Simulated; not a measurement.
(BaTiO3)4/(KNbO3)4 cubic perovskite (001) superlattice on BaTiO3 (BaTiO3 and KNbO3 held in this type, which need not be the stable form; untilted, as the cell's symmetry holds it, where a distortion can lie lower; ending in P4mm with a mean c/a of 1.03, so no longer cubic)

A (001) superlattice of 4 unit cells of BaTiO3 and 4 of KNbO3 (both in the cubic perovskite type), in-plane lattice that of BaTiO3; the cell holds Ba4O24Ti4K4Nb4 (BaTiO3 and KNbO3 held in this type, which need not be the stable form; untilted, as the cell's symmetry holds it, where a distortion can lie lower; ending in P4mm with a mean c/a of 1.03, so no longer cubic).

The numbers are results of PBE (plane waves to 420 eV, PAW), not measurements. Scalar-relativistic, without spin–orbit coupling; the runs are not spin-polarised. Its k-point mesh 9×9×1, Fermi–Dirac width 0.05 eV.

```
Item                                                                                                                                   Value
-----------------------  -------------------------------------------------------------------------------------------------------------------
period                                                                                                                               32.98 Å
in-plane lattice vector                                                                                                              4.019 Å
band offsets             not given, since the middle of a layer isn't like its bulk (the averaged potential bends, or planes rumple or pair)
```

```yaml
crystal:
  lattice:
    - [4.01929, 0.00000, 0.00000]
    - [0.00000, 4.01929, 0.00000]
    - [0.00000, 0.00000, 32.98269]
  atoms:
    - { symbol: Ba, position: [0.00000, 0.00000, 0.00571] }
    - { symbol: O, position: [0.50000, 0.50000, 0.00549] }
    - { symbol: Ti, position: [0.50000, 0.50000, 0.06483] }
    - { symbol: O, position: [0.50000, 0.00000, 0.06577] }
    - { symbol: O, position: [0.00000, 0.50000, 0.06577] }
    - { symbol: Ba, position: [0.00000, 0.00000, 0.12709] }
    - { symbol: O, position: [0.50000, 0.50000, 0.12737] }
    - { symbol: Ti, position: [0.50000, 0.50000, 0.18706] }
    - { symbol: O, position: [0.50000, 0.00000, 0.18790] }
    - { symbol: O, position: [0.00000, 0.50000, 0.18790] }
    - { symbol: Ba, position: [0.00000, 0.00000, 0.24914] }
    - { symbol: O, position: [0.50000, 0.50000, 0.24932] }
    - { symbol: Ti, position: [0.50000, 0.50000, 0.30880] }
    - { symbol: O, position: [0.50000, 0.00000, 0.30981] }
    - { symbol: O, position: [0.00000, 0.50000, 0.30981] }
    - { symbol: Ba, position: [0.00000, 0.00000, 0.37206] }
    - { symbol: O, position: [0.50000, 0.50000, 0.37141] }
    - { symbol: Ti, position: [0.50000, 0.50000, 0.42951] }
    - { symbol: O, position: [0.50000, 0.00000, 0.43140] }
    - { symbol: O, position: [0.00000, 0.50000, 0.43140] }
    - { symbol: K, position: [0.00000, 0.00000, 0.49012] }
    - { symbol: O, position: [0.50000, 0.50000, 0.49709] }
    - { symbol: Nb, position: [0.50000, 0.50000, 0.55240] }
    - { symbol: O, position: [0.50000, 0.00000, 0.55923] }
    - { symbol: O, position: [0.00000, 0.50000, 0.55923] }
    - { symbol: K, position: [0.00000, 0.00000, 0.61825] }
    - { symbol: O, position: [0.50000, 0.50000, 0.62523] }
    - { symbol: Nb, position: [0.50000, 0.50000, 0.68050] }
    - { symbol: O, position: [0.50000, 0.00000, 0.68730] }
    - { symbol: O, position: [0.00000, 0.50000, 0.68730] }
    - { symbol: K, position: [0.00000, 0.00000, 0.74637] }
    - { symbol: O, position: [0.50000, 0.50000, 0.75344] }
    - { symbol: Nb, position: [0.50000, 0.50000, 0.80874] }
    - { symbol: O, position: [0.50000, 0.00000, 0.81546] }
    - { symbol: O, position: [0.00000, 0.50000, 0.81546] }
    - { symbol: K, position: [0.00000, 0.00000, 0.87378] }
    - { symbol: O, position: [0.50000, 0.50000, 0.88167] }
    - { symbol: Nb, position: [0.50000, 0.50000, 0.93744] }
    - { symbol: O, position: [0.50000, 0.00000, 0.94338] }
    - { symbol: O, position: [0.00000, 0.50000, 0.94338] }
```
